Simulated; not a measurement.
Relaxation of the outer planes of the (10-10) surface of Y2C in its 1x1 cell (cut with top plane C + 2 Y, bottom plane C + 2 Y), outermost plane spacing 1.04 Å in the ideal cut.

Level of theory: PBE (plane waves to 420 eV, PAW).

Set-up: 33 atoms, C11Y22, 10.4 Å thick at the start (thin: gaps and levels are the slab's own); mesh 10x2x1; 0.1 eV smearing; dipole correction on; all atoms relaxed; held to the start's symmetry, so lower structures may exist; no spin, no spin-orbit, no U.

```
plane    atoms  bulk spacing to the next (Å)  relaxed spacing (Å)  change (%)        rumpling (Å)
-----  -------  ----------------------------  -------------------  ----------  ------------------
1      C + 2 Y                         1.042                0.776       -25.5  0.18 (Y outermost)
2      C + 2 Y                         1.042                1.005        -3.5  0.40 (Y outermost)
```
